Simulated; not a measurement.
How the elastic constant C12 of cubic perovskite CsSnI3 (cubic high-temperature phase) moves with the method

No measured value is used here.

| level (code) | value (GPa) | cell (Å³/atom) |
|---|---|---|
| LDA | 5.38 | 44.26 |
| PBE | 5.09 | 50.09 |
| PBEsol | 4.49 | 46.69 |
| r²SCAN | 5.32 | 48.65 |
| HSE06 | 5.09 | 49.05 |
| PBE0 | 5.11 | 49.06 |

LDA: the solid has no gap at this level, which affects its response. LDA, PBE, PBEsol, r²SCAN, HSE06, PBE0: the relaxation could not lower the start's symmetry, so the cell can be a saddle point above a distorted one. Each level is taken at its own relaxed cell. LDA and PBEsol were run on 8×8×8 k meshes, the other levels on 4×4×4. With a gap this small or closed, the mesh alone may shift C12 by as much as the levels differ, so PBEsol's low value against PBE's can't be put down to the functional. The cutoff was 600 eV for r²SCAN and 520 eV for the others. The program's density-functional and Hartree–Fock values are scalar-relativistic unless marked +SOC, with PAW data made under PBE.

The program is an electronic-structure code.
